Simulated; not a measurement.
TiC (model structure, within 0.1 Å of P6₃/mmc, No. 194, 8 atoms in the cell): properties by level of theory

| level (code) | equilibrium volume per atom (Å³/atom) | formation enthalpy (eV/atom) |
|---|---|---|
| PBE | 10.78 | -0.392 |
| PBEsol | 10.49 | -0.451 |
| PBE-D3(BJ) | 10.48 | -0.439 |

The program's density-functional and Hartree–Fock values are scalar-relativistic unless marked +SOC, with PAW data made under PBE.

Computed values are for the static lattice.

A model structure was made by putting elements into a prototype or built by hand; it is no filed structure, need not be a known phase, and can be a saddle point held by its symmetry.

The program is a code for electronic structure.
